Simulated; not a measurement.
**AgBr, response to strain**

Base system: AgBr in the rock salt structure (space group Fm-3m, No. 225; a = 5.785 Å). Axes: x, y, z lie along the cube axes.

Strains are applied to the cell and any free atomic positions relax.

Computed with r2SCAN (plane waves to 500 eV, PAW, no spin-orbit coupling).

Candidates:
(a) tensor shear ε_xz = −1.00 %
(b) isotropic strain +1.50 %
(c) uniaxial strain ε_yy = +1.39 %
(d) isotropic strain +2.89 %

Notes on the quantities. energy relative to the base: free energy F.

Problem. Order them by energy relative to the base, lowest first.

Solution. (a) tensor shear ε_xz = −1.00 % (+0.2 meV/atom), (c) uniaxial strain ε_yy = +1.39 % (+0.9 meV/atom), (b) isotropic strain +1.50 % (+6.5 meV/atom), (d) isotropic strain +2.89 % (+23 meV/atom)

No phonon test of stability was made.

The program is a first-principles code.
